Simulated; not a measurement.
As on the Nb site in NbAs (I4_1md) (start: the Nb site; 72-site cell, 4×4×3 shifted sampling), As-rich (Δμ(As) = 0.00 eV, Δμ(Nb) = -1.39 eV; limit set by elemental As and Nb alone; the known compound NbAs2 is left out, and would keep real NbAs from reaching this end, where the antisite is cheapest). Level of theory: PBE, PAW (plane waves to 420 eV). In charge state 0 (not spin-polarised) the formation energy is 2.27 eV, against a host cell that was not quite fully relaxed. The crystal has 2.82 × 10^22 Nb sites per cm³.

**Question.** Estimate the equilibrium concentration at these chemical potentials and 1100 K in the dilute limit, leaving out vibrational entropy and degeneracy.

**Answer.** kT = 0.0948 eV; c = N exp(−E_f / kT) = 2.82 × 10^22 × exp(−23.9) ≈ 1 × 10^12 cm^-3. An error of 0.2 eV in E_f moves this by a factor of 8.
